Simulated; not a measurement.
**A series of runs on a (101) slab of NiAl (cut from a parent of space group no. 221; 6 atoms in the cell)**

```
CELL_PARAMETERS angstrom
      2.89000     0.00000     0.00000
      0.00000     4.08708     0.00000
      0.00000     0.00000    16.08710
ATOMIC_POSITIONS crystal
  Al 0.50421 0.43363 0.37235
  Al 0.47872 0.93310 0.50025
  Al 0.50658 0.43954 0.62847
  Ni 0.00666 0.92429 0.37331
  Ni 0.99346 0.43957 0.49735
  Ni 0.01038 0.92077 0.62828
```

Base run A: the program with PBE, PAW files, self-consistent single point.

Its settings: basis.ecutwfc = 420 eV; kpoints.mp_grid.grid = 15 11 1; hamiltonian.xc = pbe; hamiltonian.pseudopotentials = {kind: paw} (the program's default PAW files); scf.occupations.method = fermi_dirac; scf.occupations.width = 0.1 eV.

The starting cell has typed, rounded lattice constants, without a prior relaxation at this level. The slab is cut from that crystal, and its faces are unrelaxed. Its atoms were displaced at random. Spin polarisation is off.

ΔF is the free energy per atom less that of run A. 

Runs:
- B: 2 x 1 x 1 supercell, mesh divided and rounded up; kpoints.mp_grid.grid: 15 11 1 → 8 11 1
- C: 1 x 2 x 1 supercell, mesh divided and rounded up; kpoints.mp_grid.grid: 15 11 1 → 15 6 1
- D: 2 x 2 x 1 supercell, mesh divided and rounded up; kpoints.mp_grid.grid: 15 11 1 → 8 6 1
- E: 2 x 2 x 1 supercell at the zone centre alone; kpoints.mp_grid.grid: 15 11 1 → 1 1 1
- F: 3 x 1 x 1 supercell, mesh divided to match; kpoints.mp_grid.grid: 15 11 1 → 5 11 1

```json
[
 {"run": "A", "ΔF (meV/atom)": "0.00", "largest force (eV/Å)": "0.839", "k-points": "83", "valence electrons": "63"},
 {"run": "B", "ΔF (meV/atom)": "0.18", "largest force (eV/Å)": "0.835", "k-points": "45", "valence electrons": "126"},
 {"run": "C", "ΔF (meV/atom)": "-0.17", "largest force (eV/Å)": "0.838", "k-points": "46", "valence electrons": "126"},
 {"run": "D", "ΔF (meV/atom)": "0.04", "largest force (eV/Å)": "0.835", "k-points": "26", "valence electrons": "252"},
 {"run": "E", "ΔF (meV/atom)": "48.8", "largest force (eV/Å)": "1.050", "k-points": "1", "valence electrons": "252"},
 {"run": "F", "ΔF (meV/atom)": "0.00", "largest force (eV/Å)": "0.839", "k-points": "28", "valence electrons": "189"}
]
```

Run B against A: The free energy is nearly the same (within 1 meV/atom) and the largest force hardly changes (0.839 to 0.835 eV/Å).

Run E against A: The free energy goes up by 48.8 meV/atom and the largest force goes from 0.839 to 1.050 eV/Å.

Keys are those of the program.
